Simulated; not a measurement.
## A self-consistent single point of CrNi3 (P4mm, 4 atoms in the cell) with the unnamed code

Method of the run: PBEsol, default PAW files made with PBE (plane waves; the unnamed code).

Input:

Unnamed-code input:
```yaml
crystal:
  lattice:
    - [3.555194, 0.000000, 0.000000]
    - [0.000000, 3.555194, 0.000000]
    - [0.000000, 0.000000, 3.555194]
  atoms:
    - { symbol: Cr, position_ang: [0.000000, 0.000000, 0.050000], spin: 3.0 }
    - { symbol: Ni, position_ang: [0.000000, 1.777597, 1.777597] }
    - { symbol: Ni, position_ang: [1.777597, 0.000000, 1.777597] }
    - { symbol: Ni, position_ang: [1.777597, 1.777597, 0.000000] }
basis:
  ecutwfc: 420.0
kpoints:
  mp_grid:
    grid: [9, 9, 9]
hamiltonian:
  xc: pbesol
  pseudopotentials:
    kind: paw
magnetization:
  spin_polarized: true
scf:
  occupations:
    method: gaussian
    width: 0.1
output:
  forces: true
  eigenvalues: true
  stress: true
```

Output, abridged:

```
WARN dft: RAYON_NUM_THREADS=1 ignored (pool sized by the plan → 1); use --threads N
Pseudopotentials: kind: paw
Pseudopotential: Cr, paw, valence charge 14
Pseudopotential: Ni, paw, valence charge 18
Crystal: 4 atoms, lattice volume = 44.936 Å³
Basis set: ecut = 420 eV, 895 PW (Γ), exchange–correlation on 48×48×48 points (8 copies of the dense FFT grid, shifted against one another)
Bands: 43, of which v1, the nominal top of the filled ones, is band 34 counted from 1 (33 counted from 0)
Symmetry: 8 space group operations
Space group: P4mm (ITA 99), of the structure as read, at distance tolerance 3.6e-5 Å
Magnetic group: BNS 99.163 (UNI 823), of the structure as read, at distance tolerance 3.6e-5 Å
k-points: 75 of 729 (time reversal used)
PAW frozen core: Cr, regenerated for the run's functional, and the local potential with it
PAW frozen core: Ni, regenerated for the run's functional, and the local potential with it
Initial density: superposition of atomic densities (chi_scale 0.1, normalization cell)
Starting moments: Σ|m| = 3 μB on 1 of 4 sites
Initial wavefunctions: pseudopotential atomic-orbital guess
Eigensolver: davidson
Functional: x = pbesol(κ = 0.804, μ = 0.12345679012345678), c = pbesol(β = 0.046)
SCF iter   1: F=—  HF=-20763.875962 eV  |F-HF|=—  |Δ(HF+E_count)|=         —  Δρ=1.40e-1 (↑1.40e-1 ↓6.63e-2)  dr2=1.20e1  dr2_m=2.17e0  M=1.901 μB ∫|m|=1.948 μB  β_m=0.30  ethr=3.10e-3  ⟨swp⟩=4.7  Hψ=19571  notcnv=0  defer=3
Mixer restart at iter 1: flushing history
all-band conjugate gradients solve this SCF's bands
preconditioner: auto → Kerker (q_TF=auto, 2.923 Å⁻¹)
spin=Collinear: Kerker preconditioning applied to the charge; magnetization (m = ρ↑ − ρ↓) channel mixes plain (no charge-response kernel on spin).
SCF iter   2: F=—  HF=-20762.023917 eV  |F-HF|=—  |Δ(HF+E_count)|=    1.85e0  Δρ=7.21e-2 (↑7.21e-2 ↓2.16e-2)  dr2=4.91e0  dr2_m=3.65e-1  M=2.013 μB ∫|m|=2.102 μB  β_m=0.42  ethr=3.10e-3  ⟨swp⟩=3.1  Hψ=12368  notcnv=0  defer=326
SCF iter   3: F=—  HF=-20763.511975 eV  |F-HF|=—  |Δ(HF+E_count)|=    1.49e0  Δρ=2.04e-2 (↑1.79e-2 ↓2.04e-2)  dr2=5.86e-1  dr2_m=6.21e-2  M=2.079 μB ∫|m|=2.297 μB  β_m=0.46  ethr=3.10e-3  ⟨swp⟩=3.0  Hψ=11690  notcnv=0  defer=325
SCF iter   4: F=—  HF=-20763.799334 eV  |F-HF|=—  |Δ(HF+E_count)|=   2.87e-1  Δρ=2.66e-2 (↑1.45e-2 ↓2.66e-2)  dr2=7.41e-1  dr2_m=4.19e-2  M=2.080 μB ∫|m|=2.342 μB  β_m=0.58  ethr=8.62e-4  ⟨swp⟩=2.2  Hψ=9081  notcnv=0  defer=359
SCF iter   5: F=—  HF=-20763.990298 eV  |F-HF|=—  |Δ(HF+E_count)|=   1.91e-1  Δρ=1.30e-2 (↑1.30e-2 ↓4.05e-3)  dr2=7.06e-2  dr2_m=1.56e-2  M=2.189 μB ∫|m|=2.540 μB  β_m=0.68  ethr=8.62e-4  ⟨swp⟩=3.0  Hψ=10704  notcnv=0  defer=359
SCF iter   6: F=—  HF=-20764.033657 eV  |F-HF|=—  |Δ(HF+E_count)|=   4.34e-2  Δρ=3.88e-3 (↑3.88e-3 ↓1.58e-3)  dr2=6.11e-3  dr2_m=1.08e-3  M=2.156 μB ∫|m|=2.488 μB  β_m=0.79  ethr=1.04e-4  ⟨swp⟩=2.5  Hψ=11979  notcnv=0  defer=369
SCF iter   7: F=—  HF=-20764.038844 eV  |F-HF|=—  |Δ(HF+E_count)|=   5.19e-3  Δρ=1.18e-3 (↑1.18e-3 ↓3.99e-4)  dr2=5.84e-4  dr2_m=1.25e-4  M=2.157 μB ∫|m|=2.488 μB  β_m=0.85  ethr=8.98e-6  ⟨swp⟩=2.0  Hψ=11295  notcnv=0  defer=369
   [... 2 lines left out ...]
SCF iter  10: F=—  HF=-20764.039498 eV  |F-HF|=—  |Δ(HF+E_count)|=   1.26e-6  Δρ=2.19e-4 (↑2.19e-4 ↓1.85e-4)  dr2=4.65e-5  dr2_m=2.47e-7  M=2.160 μB ∫|m|=2.490 μB  β_m=0.68  ethr=2.34e-7  ⟨swp⟩=2.0  Hψ=8716  notcnv=0  defer=369
SCF iter  11: F=—  HF=-20764.039491 eV  |F-HF|=—  |Δ(HF+E_count)|=   7.25e-6  Δρ=5.81e-5 (↑5.81e-5 ↓3.66e-5)  dr2=2.24e-6  dr2_m=3.02e-7  M=2.160 μB ∫|m|=2.491 μB  β_m=0.61  ethr=6.83e-8  ⟨swp⟩=2.0  Hψ=8695  notcnv=0  defer=369
SCF iter  12: F=—  HF=-20764.039490 eV  |F-HF|=—  |Δ(HF+E_count)|=   6.35e-7  Δρ=2.14e-5 (↑2.14e-5 ↓1.83e-5)  dr2=3.67e-7  dr2_m=1.68e-8  M=2.160 μB ∫|m|=2.490 μB  β_m=0.67  ethr=3.29e-9  ⟨swp⟩=2.0  Hψ=10317  notcnv=0  defer=369
SCF iter  13: F=—  HF=-20764.039490 eV  |F-HF|=—  |Δ(HF+E_count)|=   8.41e-8  Δρ=7.73e-6 (↑7.73e-6 ↓6.51e-6)  dr2=5.04e-8  dr2_m=5.15e-9  M=2.160 μB ∫|m|=2.490 μB  β_m=0.78  ethr=5.40e-10  ⟨swp⟩=2.1  Hψ=8936  notcnv=0  defer=369
SCF iter  14: F=—  HF=-20764.039490 eV  |F-HF|=—  |Δ(HF+E_count)|=   5.67e-8  Δρ=3.81e-6 (↑3.61e-6 ↓3.81e-6)  dr2=2.14e-8  dr2_m=1.24e-10  M=2.160 μB ∫|m|=2.490 μB  β_m=0.83  ethr=7.42e-11  ⟨swp⟩=2.0  Hψ=8948  notcnv=0  defer=369
SCF iter  15: F=-20764.039490 eV  HF=-20764.039490 eV  |F-HF|=4.07e-9  |Δ(HF+E_count)|=   3.38e-9  Δρ=2.06e-6 (↑2.06e-6 ↓1.59e-6)  dr2=4.59e-9  dr2_m=6.47e-11  M=2.160 μB ∫|m|=2.490 μB  ethr=3.14e-11  ⟨swp⟩=7.4  Hψ=24162  notcnv=0
SCF 1 converged in 15 iterations: F = -20764.039490 eV  dr2 = 4.59e-9
SCF converged after 15 iterations
Magnetization: 2.1598 μB (35.0799 up, 32.9201 down)
Absolute magnetization: 2.6491 μB (∫|ρ↑−ρ↓|, with the PAW one-centre terms)
Spin contamination: 0.2080 ħ² per cell (⟨S²⟩ above its minimum at these occupations)
Per-site moments (μB) at R_I (Å): [(2.039036063195912, 1.0225044216226833), (-0.014955668418964459, 1.0225044216226833), (-0.014955668418964575, 1.0225044216226833), (-0.01596276009680897, 1.0369844866564124)]
Free energy (F): -20764.039490 eV
Harris-Foulkes:  -20764.039490 eV  (|F-HF|=4.07e-9)
Internal energy: -20764.016224 eV  (E = F + TS)
E sigma→0 (E₀):  -20764.027857 eV
Entropy (-TS):   -0.023266 eV (-5.816 meV/atom)
Fermi energy:    18.019494 eV
--- Per-component energies (eV) ---
  E_band       = -1019.039124
  E_kinetic    = 1190.494014
  E_local      = -11741.038195  (includes V_loc(G=0)·N_el)
  E_nonlocal   = 1987.517389
  E_hartree    = 4927.754796
  E_xc         = -392.204784
  E_vxc        = -505.754885  (∫ρ·V_xc dr)
  E_paw        = -5950.234710  (= ΣΔE_a)
  E_vpaw       = -1805.771584  (= ΣTr[D̂ρ^β])
  E_aug_tail   = 0.001488  (compensation charges beyond the density's cutoff)
  E_ewald      = -10787.058088
  E_core_change = 0.751866  (= ΣΔE_core)
  E_smearing   = -0.023266  (= −TS)
  E_closure    = -0.000000  (closes the sum)
  Σ components = -20764.039490   (vs F -20764.039490, Δ=0.00e0)
--- Forces (eV/Å), atoms counted from 1 ---
  atom   1  Cr     0.00000000     0.00000000    -0.33891256
  atom   2  Ni    -0.00000000     0.00000000     0.14557168
  atom   3  Ni     0.00000000     0.00000000     0.14557168
  atom   4  Ni     0.00000000     0.00000000     0.04776293
  max |Σ_I F_I| component: 6.27e-6 eV/Å
--- Stress (GPa, compression-positive) ---
      -10.027222       0.000000       0.000000
        0.000000     -10.027222       0.000000
        0.000000       0.000000      -9.984225
  P = ⅓ Tr σ = -10.0129 GPa (-100.129 kbar)
  The stress holds the Pulay correction. Without it, at fixed plane waves, as pw.x and ABINIT print it: P = -10.0750 GPa
--- Band table (eV; the first three rows and the last of 150) ---
  k-point 0 ↑: bands = ["-84.9199", "-84.8914", "-84.8884", "-54.3572", "-45.5174", "-45.5174", "-45.5173", "-45.4696", "-45.4688", "-45.4688", "-45.3275", "-45.3275", "-45.3244", "-25.8098", "-25.8098", "-25.8093", "9.0996", "13.1509", "13.1538", [...]
  k-point 1 ↑: bands = ["-84.9192", "-84.8914", "-84.8891", "-54.3572", "-45.5156", "-45.5156", "-45.5145", "-45.4698", "-45.4693", "-45.4693", "-45.3288", "-45.3288", "-45.3273", "-25.8113", "-25.8099", "-25.8099", "9.2610", "13.1995", "13.2440", [...]
  k-point 2 ↑: bands = ["-84.9171", "-84.8914", "-84.8912", "-54.3571", "-45.5105", "-45.5105", "-45.5071", "-45.4708", "-45.4708", "-45.4702", "-45.3351", "-45.3323", "-45.3323", "-25.8166", "-25.8102", "-25.8102", "9.7351", "13.2633", "13.4931", [...]
  k-point 74 ↓: bands = ["-84.9031", "-84.9024", "-84.8992", "-52.1510", "-45.5353", "-45.5322", "-45.5319", "-45.4822", "-45.4232", "-45.4200", "-45.4197", "-45.3172", "-45.3150", "-23.6562", "-23.6559", "-23.6538", "13.4081", "13.5227", "13.5242", [...]
```

The run converged in 15 iterations.

The starting cell comes from a database of computed structures (which also holds hypothetical and non-ambient phases and stackings), without a prior relaxation at this level. Its lattice was rescaled by up to half a per cent. One atom was moved a little off its site on purpose. Only Cr was given a starting moment; the Ni atoms end with almost none, pointing slightly against that of Cr. No other magnetic order was tried. With a pressure of about -10 GPa the cell is away from its equilibrium volume at this level. The unnamed code's pressure includes its estimate of the finite-basis (Pulay) stress.

Cost on one core of a shared machine: roughly 80 s.
